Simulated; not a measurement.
The parent structure is HgTe in the zinc blende structure (space group F-43m, No. 216).

Space group F-43m (No. 216); a = b = c = 6.5728 Å, α = β = γ = 90.00°

```tsv
atom	site	symmetry	x	y	z
Hg	4a	-43m	0.0000	0.0000	0.0000
Te	4d	-43m	0.7500	0.7500	0.7500
```
(The calculation used a cell of 2 atoms; values per cell refer to that cell.)

Level of theory: r2SCAN, no spin-orbit coupling.

For the base:

```
Property              Result
-------------------  -------
Lattice parameter a  6.573 Å
Band gap                zero
```

Modification: cell and atoms relaxed at a pressure of 2.1 GPa.

Task: Predict the new lattice parameter a and band gap.

Result: The lattice parameter a decreases by 0.101 Å (6.573 Å → 6.472 Å); the band gap stays zero.

With Hg and Te present, leaving out spin-orbit coupling can change the band edges. Load acts through the strain it causes; cell and atoms are relaxed under it. Whether these cells are dynamically stable was not tested. Tetrahedral semiconductors of this kind turn to denser phases somewhere between about 1 and 50 GPa; those were not computed, so compressed cells here can lie past the real transition. All final runs are without spin polarisation. The zero gap is a property of the material: zinc blende HgTe is a semimetal whose highest filled and lowest empty bands touch at Γ by symmetry.
